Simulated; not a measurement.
By PBEsol, the system below comes out a metal.

Number of open channels of spin up (imposed ferromagnetic order) at the Fermi level over the two-dimensional zone of double-hcp Co (ABAC stacking, not the ordinary hcp phase; P6_3/mmc, 4 atoms a cell, 10.7 Å³ an atom, -6 GPa at this level), current along the normal of (001), in fractions of the in-plane reciprocal vectors; no spin-orbit coupling.

Method: PBEsol (plane waves, PAW).

```
|0000000000000000000000000000000000000000|
|0099999000000000099999000000000000000000|
|0009999999999999999999000000000000000000|
|0009999099999999990099990000000000000000|
|0009990999999999999999999000000000000000|
|0009999999999999999999999990000000000000|
|0009999999999999999999999999000000000000|
|0009999999999999999999999999990000000000|
|0009999999999999999999999999999900000000|
|0009999999999999999999999999999990000000|
|0009999999999999999999999999999999990000|
|0099990999999999990000999999999990999900|
|0000999999999999999990999999999999099900|
|0000009999999999999999999999999999999900|
|0000000099999999999999999999999999999000|
|0000000000999999999999999999999999999000|
|0000000000009999999999999999999999999000|
|0000000000000999999999999999999999999000|
|0000000000000009999999999999999999999000|
|0000000000000000099009999999999990099000|
|0000000000000000009999999999999999999900|
|0000000000000000000999999999999999999900|
|0000000000000000000099000000000000000990|
|0000000000000000000000000000000000000000|
```
Scale: ten equal steps from 0 (start of '0') to 1 (end of '9'), in the order '0123456789'; x runs from -0.500 to 0.479, y from -0.500 (bottom) to 0.479 (top).

Question: The cell's area is 5.29 Å². Estimate the mean number of channels and the conductance per area of one spin.

Answer: Mean 0.56 channels, 44 % of the zone closed; G/A = 3.874 × 10⁻⁵ S × 0.56 / 5.29 Å² = 0.41 × 10¹⁵ S/m².
